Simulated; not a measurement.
```yaml
crystal:
  lattice:
    - [3.61773, 0.00000, 0.00000]
    - [-1.80887, 3.13305, 0.00000]
    - [0.00000, 0.00000, 32.39100]
  atoms:
    - { symbol: S, position: [0.66667, 0.33333, 0.27838] }
    - { symbol: Hf, position: [0.00000, 0.00000, 0.32287] }
    - { symbol: S, position: [0.33333, 0.66667, 0.36892] }
    - { symbol: Pb, position: [0.00000, 0.00000, 0.45991] }
    - { symbol: Pb, position: [0.66667, 0.33333, 0.54490] }
    - { symbol: Pb, position: [0.33333, 0.66667, 0.63153] }
    - { symbol: Pb, position: [0.00000, 0.00000, 0.71947] }
```

Computed with PBE+D3(BJ) (plane waves to 420 eV, PAW). No spin–orbit coupling; with elements this heavy it can move edges by tenths of an eV. Its k-point mesh 15×15×1, Fermi–Dirac width 0.05 eV. A dipole correction is on.

Question: Name the layers and their stacking, and give its binding and band alignment.

Answer: Pb-slab (1×1) on HfS2 (1×1), started at antiparallel, no shift (HfS2 octahedral (1T); facing atoms over hollows or bridges; layers strained to one cell); the local minimum reached from a spacing of 2.9 Å, and another start can end elsewhere.
The step of the vacuum level across the stack (top less bottom) is -1.18 eV, the in-plane strain of Pb-slab against the same thin slab relaxed alone is +4.2 % and the interaction energy of the frozen layers is -32.3 meV/Å². The interaction energy without the D3 term at this geometry is -3.7 meV/Å². The work functions of the lower and upper faces is 5.12 and 3.94 eV and the electron and hole barriers of HfS2, by shifting the isolated sheet's edges rigidly with the potential inside it is 0.00 and 1.17 eV. The work function of the free Pb-slab face is 3.87 eV and the electron barrier by the Schottky–Mott rule, from the layers frozen as in the stack is -1.37 eV.
